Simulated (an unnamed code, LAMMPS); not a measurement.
## Si well of 12 atomic layers along [001] in random Si0.7Ge0.3, interfaces one step of a layer

Cell 16.67 × 16.67 × 49.59 Å, Si514Ge134, 648 atoms. Prepared with LAMMPS with Tersoff's 1989 multicomponent potential (SiCGe.tersoff): minimisation. 

That structure was relaxed on with PBE, support functions at accuracy medium on the grid of 370 eV in the unnamed code. Basis: localised support functions (accuracy medium) on a full density matrix. k-points: zone centre alone; occupations: Fermi-Dirac, 0.010 eV; spin polarisation not allowed. No spin-orbit coupling.

What does DFT change in the classical structure?

Only the atoms were relaxed: the cell was held fixed in both steps and is under tension in both models (pressure -3.0 GPa with Tersoff's potential, -0.85 GPa with PBE). The energy falls by 0.3 meV an atom over 3 steps; atoms move by 0.011 Å root mean square, 0.03 Å at most.
```
quantity                   classical minimum  after DFT steps
-------------------------  -----------------  ---------------
4-fold atoms (%)                       100.0            100.0
spread of bond angles (°)                0.9              1.1
```
